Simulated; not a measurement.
Input and output of a self-consistent single point for rock-salt SnSe (I4mm with one atom moved off its site, 2 atoms in the cell) (unnamed code).

Computed with LDA (PW92), harder PAW files (source: dft) made with PBE (plane waves; the unnamed code).

```
SnSe
1.0
    0.00000     3.00140     3.00140
    3.00140     0.00000     3.00140
    3.00140     3.00140     0.00000
Sn Se
1 1
Cartesian
  0.00000   0.00000   0.05000
  3.00140   3.00140   3.00140
```

Reference input (self-consistent single point, DFT, LDA (PW92), plane waves, default PAW files made with PBE): basis.ecutwfc = 420 eV; kpoints.mp_grid.grid = 7 7 7; hamiltonian.xc = lda; hamiltonian.pseudopotentials = {kind: paw} (the program's default PAW files); scf.occupations.method = fermi_dirac; scf.occupations.width = 0.136 eV. This run's input differs from it in these lines:

Unnamed-code input:
```diff
@@ -10,3 +10,3 @@
 basis:
-  ecutwfc: 420.0
+  ecutwfc: 960.0
 kpoints:
@@ -15,3 +15,3 @@
   xc: lda
-  pseudopotentials: { kind: paw }
+  pseudopotentials: { kind: paw, source: dft }
 scf:
```

Log, with long lists cut:

```
SCF iter   1: F=—  HF=-14965.022778 eV  |F-HF|=—  |Δ(HF+E_count)|=         —  Δρ=3.78e-2  dr2=1.06e0  ethr=3.10e-3  ⟨swp⟩=5.5  Hψ=3943  notcnv=0
all-band conjugate gradients solve this SCF's bands
preconditioner: auto → none
SCF iter   2: F=—  HF=-14964.706079 eV  |F-HF|=—  |Δ(HF+E_count)|=   3.17e-1  Δρ=1.65e-2  dr2=2.09e-1  ethr=2.78e-3  ⟨swp⟩=3.0  Hψ=1937  notcnv=0
   [... lines left out ...]
SCF iter   5: F=—  HF=-14964.630715 eV  |F-HF|=—  |Δ(HF+E_count)|=   2.84e-4  Δρ=1.39e-4  dr2=8.34e-6  ethr=1.31e-6  ⟨swp⟩=2.0  Hψ=1520  notcnv=0
SCF iter   6: F=—  HF=-14964.630777 eV  |F-HF|=—  |Δ(HF+E_count)|=   6.21e-5  Δρ=5.61e-5  dr2=2.50e-6  ethr=2.20e-8  ⟨swp⟩=2.0  Hψ=1523  notcnv=0
SCF iter   7: F=—  HF=-14964.630775 eV  |F-HF|=—  |Δ(HF+E_count)|=   1.39e-6  Δρ=2.10e-5  dr2=2.03e-7  ethr=6.57e-9  ⟨swp⟩=2.0  Hψ=1511  notcnv=0
SCF iter   8: F=-14964.630775 eV  HF=-14964.630775 eV  |F-HF|=6.17e-9  |Δ(HF+E_count)|=   6.87e-8  Δρ=3.30e-6  dr2=7.26e-9  ethr=2.63e-10  ⟨swp⟩=5.5  Hψ=3791  notcnv=0
SCF 1 converged in 8 iterations: F = -14964.630775 eV  dr2 = 7.26e-9
Free energy (F): -14964.630775 eV
Internal energy: -14964.619052 eV  (E = F + TS)
E sigma→0 (E₀):  -14964.624913 eV
Entropy (-TS):   -0.011724 eV (-5.862 meV/atom)
Fermi energy:    10.504898 eV
--- Forces (eV/Å), atoms counted from 1 ---
  atom   1  Sn     0.00000000    -0.00000000     0.00940856
  atom   2  Se     0.00000000     0.00000000    -0.00938175
--- Stress (GPa, compression-positive) ---
       -2.948489       0.000000       0.000000
        0.000000      -2.948489       0.000000
        0.000000       0.000000      -2.883181
  P = ⅓ Tr σ = -2.9267 GPa (-29.267 kbar)
  The stress holds the Pulay correction. Without it, at fixed plane waves, as pw.x and ABINIT print it: P = -2.9306 GPa
```

The run converged in 8 iterations. Against the reference run the pressure stays at -2.93 GPa, the largest force stays at 0.009 eV/Å and the gap on the mesh stays at 0.724 eV. This is not the true band gap: the 7 × 7 × 7 mesh misses the L point, near which rock-salt SnSe has its band edges, so the gap at this level is smaller.

The starting cell comes from a database of computed structures (which also holds hypothetical and non-ambient phases and stackings), without a prior relaxation at this level. Its lattice was rescaled by up to half a per cent. One atom was moved a little off its site on purpose. The unnamed code's pressure includes its estimate of the finite-basis (Pulay) stress.
